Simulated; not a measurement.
Partial pair distribution functions of a relaxed model of amorphous silicon nitride (Si45N60), broadened by 0.06 Å; density 2.99 g/cm³. All values below come from PBE, scalar-relativistic without spin-orbit coupling (plane waves to 420 eV, PAW).

A CHGNet melt-quench gave the starting glass, which DFT then relaxed. N atoms were pushed apart under 1.9 Å during the dynamics, to hinder bonds among them. The hot cell started wider than the set density and was brought back towards it in steps. It is the lowest in DFT energy of 2 quenches. It is a model cell: composition and starting density were chosen by hand, and all elements were melted together. No dispersion term was used. Its density started from a set value of 2.99 and ended at 2.99 g/cm³. Cooling (nominally 300 K/ps over its main leg) ran many orders faster than in experiment, which tends to leave more defects and strain. Values belong to this one cell and scatter from quench to quench. The volume was held where the preparation left it, at a PBE pressure of 1.1 GPa. Stress components on the final sampling reach 5.2 GPa.

```json
[
 {"r (Å)": "1.45", "g Si-N": "0.00", "g Si-Si": "0.00", "g N-N": "0.00"},
 {"r (Å)": "1.55", "g Si-N": "0.23", "g Si-Si": "0.00", "g N-N": "0.00"},
 {"r (Å)": "1.65", "g Si-N": "4.38", "g Si-Si": "0.00", "g N-N": "0.00"},
 {"r (Å)": "1.75", "g Si-N": "10.14", "g Si-Si": "0.00", "g N-N": "0.00"},
 {"r (Å)": "1.85", "g Si-N": "4.34", "g Si-Si": "0.00", "g N-N": "0.00"},
 {"r (Å)": "1.95", "g Si-N": "0.81", "g Si-Si": "0.00", "g N-N": "0.00"},
 {"r (Å)": "2.05", "g Si-N": "0.30", "g Si-Si": "0.00", "g N-N": "0.00"},
 {"r (Å)": "2.15", "g Si-N": "0.05", "g Si-Si": "0.00", "g N-N": "0.00"},
 {"r (Å)": "2.25", "g Si-N": "0.00", "g Si-Si": "0.03", "g N-N": "0.03"},
 {"r (Å)": "2.35", "g Si-N": "0.01", "g Si-Si": "0.33", "g N-N": "0.34"},
 {"r (Å)": "2.45", "g Si-N": "0.04", "g Si-Si": "0.82", "g N-N": "1.00"},
 {"r (Å)": "2.55", "g Si-N": "0.03", "g Si-Si": "1.00", "g N-N": "1.25"},
 {"r (Å)": "2.65", "g Si-N": "0.13", "g Si-Si": "0.99", "g N-N": "2.04"},
 {"r (Å)": "2.75", "g Si-N": "0.22", "g Si-Si": "0.98", "g N-N": "2.88"},
 {"r (Å)": "2.85", "g Si-N": "0.26", "g Si-Si": "1.65", "g N-N": "2.87"},
 {"r (Å)": "2.95", "g Si-N": "0.25", "g Si-Si": "2.69", "g N-N": "2.48"},
 {"r (Å)": "3.05", "g Si-N": "0.27", "g Si-Si": "2.86", "g N-N": "2.21"},
 {"r (Å)": "3.15", "g Si-N": "0.49", "g Si-Si": "2.73", "g N-N": "1.46"},
 {"r (Å)": "3.25", "g Si-N": "1.03", "g Si-Si": "1.63", "g N-N": "0.62"},
 {"r (Å)": "3.35", "g Si-N": "1.06", "g Si-Si": "0.89", "g N-N": "0.72"},
 {"r (Å)": "3.45", "g Si-N": "1.09", "g Si-Si": "0.68", "g N-N": "0.69"},
 {"r (Å)": "3.55", "g Si-N": "1.27", "g Si-Si": "0.42", "g N-N": "0.50"},
 {"r (Å)": "3.65", "g Si-N": "1.39", "g Si-Si": "0.24", "g N-N": "0.51"},
 {"r (Å)": "3.75", "g Si-N": "1.51", "g Si-Si": "0.36", "g N-N": "0.60"},
 {"r (Å)": "3.85", "g Si-N": "1.70", "g Si-Si": "0.59", "g N-N": "0.65"},
 {"r (Å)": "3.95", "g Si-N": "1.50", "g Si-Si": "0.64", "g N-N": "0.57"},
 {"r (Å)": "4.05", "g Si-N": "1.42", "g Si-Si": "0.74", "g N-N": "0.60"},
 {"r (Å)": "4.15", "g Si-N": "1.39", "g Si-Si": "0.97", "g N-N": "0.65"},
 {"r (Å)": "4.25", "g Si-N": "1.40", "g Si-Si": "0.89", "g N-N": "0.75"},
 {"r (Å)": "4.35", "g Si-N": "1.47", "g Si-Si": "0.87", "g N-N": "0.68"},
 {"r (Å)": "4.45", "g Si-N": "1.24", "g Si-Si": "0.87", "g N-N": "0.79"},
 {"r (Å)": "4.55", "g Si-N": "1.09", "g Si-Si": "0.89", "g N-N": "0.90"},
 {"r (Å)": "4.65", "g Si-N": "0.89", "g Si-Si": "1.10", "g N-N": "0.85"},
 {"r (Å)": "4.75", "g Si-N": "0.67", "g Si-Si": "1.13", "g N-N": "0.97"},
 {"r (Å)": "4.85", "g Si-N": "0.65", "g Si-Si": "1.13", "g N-N": "1.24"},
 {"r (Å)": "4.95", "g Si-N": "0.66", "g Si-Si": "1.12", "g N-N": "1.52"},
 {"r (Å)": "5.05", "g Si-N": "0.63", "g Si-Si": "1.10", "g N-N": "1.39"},
 {"r (Å)": "5.15", "g Si-N": "0.61", "g Si-Si": "1.26", "g N-N": "1.38"},
 {"r (Å)": "5.25", "g Si-N": "0.68", "g Si-Si": "1.29", "g N-N": "1.37"}
]
```

Within 2.18 Å each Si has 4.07 N neighbours on average.
